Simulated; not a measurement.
Si (R-3m), r2SCAN with spin-orbit coupling, rigid bands: Condition of this run: uniaxial stress along [111] of -12.6 GPa (compression positive) (the target of the relaxation). band gap 0.30 eV, N_c = 3.96e19 cm⁻³ and N_v = 1.01e19 cm⁻³ at 300 K, conductivity masses, averaged over directions, of 0.316 mₑ (electrons) and 0.323 mₑ (holes). Take k_BT = 0.02585 eV.

Q: Find the intrinsic carrier density and the intrinsic Fermi level.

A: n_i = √(N_c N_v) exp(−E_g/2k_BT) = 2.00e19 × exp(−5.80) = 6.0e16 cm⁻³. The level lies (k_BT/2) ln(N_v/N_c) = -18 meV from mid-gap (positive towards the conduction band). Each 0.1 eV added to the gap lowers n_i by a factor of 6.9.

Q: What built-in voltage has an abrupt junction with N_A = 1e17 and N_D = 1e18 cm⁻³, all dopants ionised?

A: V_bi = E_g/e − (k_BT/e) ln(N_c N_v/(N_A N_D)) = 0.30 − 0.02585 × 8.29 = 0.09 V. This takes the majority carriers as equal to the dopants, which is only rough on the p side, where n_i is close to N_A.

Q: What thermal injection velocity √(2k_BT/πm) do the direction-averaged masses give for a ballistic channel?

A: 9.57e6 cm/s for electrons and 9.47e6 cm/s for holes, a ratio of √(m_h/m_e) = 1.01, for dilute carriers. A real channel depends on its direction: along [111] the electrons are lighter and the holes heavier than these averages, and across it the reverse holds.

Rigid, parabolic bands with the computed gap; masses take one relaxation time for all states. Geometry: cell and atoms relaxed with PBEsol.
